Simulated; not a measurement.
**LiF: response to strain**

The parent structure is LiF in the rock salt structure (space group Fm-3m, No. 225; a = 4.0680 Å). Axes: x, y, z lie along the cube axes.

Strains are applied to the cell and any free atomic positions relax; under biaxial strain the out-of-plane vector relaxes too.

All numbers come from PBE, PAW, 420 eV (no spin-orbit coupling).

```csv
variant,shortest interatomic distance,ratio −ε⊥/ε∥
base,2.034 Å,–
"biaxial strain −2.08 %, plane normal [111], relaxed out of plane",2.011 Å,0.36
"biaxial strain −1.67 %, plane normal [111], relaxed out of plane",___,0.37
"biaxial strain −1.25 %, plane normal [111], relaxed out of plane",2.020 Å,0.37
"biaxial strain −0.83 %, plane normal [111], relaxed out of plane",2.025 Å,0.37
"biaxial strain +0.42 %, plane normal [111], relaxed out of plane",2.039 Å,–
"biaxial strain +0.83 %, plane normal [111], relaxed out of plane",___,0.37
"biaxial strain +1.25 %, plane normal [111], relaxed out of plane",___,0.37
"biaxial strain +2.08 %, plane normal [111], relaxed out of plane",2.057 Å,0.37
"biaxial strain +2.50 %, plane normal [111], relaxed out of plane",___,0.37
```

Question: Fill in the withheld entries from the trend.

Answer: 
- biaxial strain −1.67 %, plane normal [111], relaxed out of plane, shortest interatomic distance: 2.016 Å
- biaxial strain +0.83 %, plane normal [111], relaxed out of plane, shortest interatomic distance: 2.043 Å
- biaxial strain +1.25 %, plane normal [111], relaxed out of plane, shortest interatomic distance: 2.048 Å
- biaxial strain +2.50 %, plane normal [111], relaxed out of plane, shortest interatomic distance: 2.062 Å

Whether these cells are dynamically stable was not tested.
